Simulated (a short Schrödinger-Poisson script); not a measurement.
System: MOS inversion layer, ZrO2 on p-type Si(100), at 300 K.

```
layer  material  thickness (nm)  Na (cm⁻³)
-----  --------  --------------  ---------
1          ZrO2            13.6          -
2            Si             550       6e17
```

Constants are typed, rounded textbook-type inputs, not results; the design itself was drawn at random and stands for no fabricated device. ZrO2: permittivity 25, conduction-band edge (eV) 1.45, gap (eV) 5.7, electron mass (mₑ) 0.3. Si: permittivity 11.7, conduction-band edge (eV) 0, gap (eV) 1.124, Nv at 300 K (cm⁻³) 3.1e19.

Channel valleys (confinement mass, in-plane density-of-states mass, number): Δ2 0.916, 0.19, 2; Δ4 0.19, 0.417, 4. At the gate the conduction-band edge of layer 1 lies 1.94 eV − eVg above the Fermi level of the channel; the field vanishes at the back. Gaps are held at their typed values at every temperature. Mesh 0.03 nm at interfaces.

Solved with a short Schrödinger-Poisson script written for these runs: 1D Poisson equation in equilibrium, electrons classical, Boltzmann, parabolic valleys, classical holes, full ionisation, no traps, pinning or gate leakage.

The same stack at other levels of the model or other numerical settings:

```tsv
run	sheet density of all electrons at Vg = 2.2 V (cm⁻²)	sheet density of all electrons at Vg = 1 V (cm⁻²)	capacitance at Vg = 2.2 V (μF/cm²)	centroid of the channel electrons at Vg = 2.2 V (nm)	rough cost against the base
base	1.36e13	2.22e12	1.57	0.32	about 1
electrons treated as classical, Fermi-Dirac	1.30e13	2.16e12	1.49	0.52	4
electrons treated as quantum, Hartree	1.13e13	1.39e12	1.38	1.34	20
mesh six times as coarse	1.34e13	2.17e12	1.55	0.42	0.6
```

The classical rows ignore confinement, and Boltzmann statistics overrate the density once the band edge passes the Fermi level.
